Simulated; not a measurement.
Start of a relaxation of (CdS)7/(CdSe)2 zinc blende (111) superlattice on InP (CdS and CdSe held in this type, which need not be the stable form):

```
CELL_PARAMETERS angstrom
      4.21436     0.00000     0.00000
     -2.10718     3.64974     0.00000
      0.00000     0.00000    31.32241
ATOMIC_POSITIONS crystal
  Cd 0.00000 0.00000 0.00000
  S  0.00000 0.00000 0.08192
  Cd 0.33333 0.66667 0.10923
  S  0.33333 0.66667 0.19115
  Cd 0.66667 0.33333 0.21846
  S  0.66667 0.33333 0.30039
  Cd 0.00000 0.00000 0.32769
  S  0.00000 0.00000 0.40962
  Cd 0.33333 0.66667 0.43692
  S  0.33333 0.66667 0.51885
  Cd 0.66667 0.33333 0.54616
  S  0.66667 0.33333 0.62808
  Cd 0.00000 0.00000 0.65539
  S  0.00000 0.00000 0.73731
  Cd 0.33333 0.66667 0.76462
  Se 0.33333 0.66667 0.85289
  Cd 0.66667 0.33333 0.88231
  Se 0.66667 0.33333 0.97058
```

The numbers are results of PBE (plane waves to 420 eV, PAW), not measurements. No spin–orbit coupling. Its k-point mesh 9×9×1, Fermi–Dirac width 0.01 eV.

Held fixed: cell quantities a, b, angles; free forces relaxed under 0.02 eV/Å.

Question: What does it relax into, and how much energy is released?

Answer: The energy falls by 0.066 eV, and the end has space group P3m1, which the start had and the run cannot lower.

```
CELL_PARAMETERS angstrom
      4.21436     0.00000     0.00000
     -2.10718     3.64974     0.00000
      0.00000     0.00000    31.23096
ATOMIC_POSITIONS crystal
  Cd 0.00000 0.00000 0.00088
  S  0.00000 0.00000 0.08288
  Cd 0.33333 0.66667 0.10977
  S  0.33333 0.66667 0.19197
  Cd 0.66667 0.33333 0.21886
  S  0.66667 0.33333 0.30106
  Cd 0.00000 0.00000 0.32794
  S  0.00000 0.00000 0.41014
  Cd 0.33333 0.66667 0.43701
  S  0.33333 0.66667 0.51921
  Cd 0.66667 0.33333 0.54608
  S  0.66667 0.33333 0.62828
  Cd 0.00000 0.00000 0.65515
  S  0.00000 0.00000 0.73737
  Cd 0.33333 0.66667 0.76421
  Se 0.33333 0.66667 0.84993
  Cd 0.66667 0.33333 0.88268
  Se 0.66667 0.33333 0.96812
```
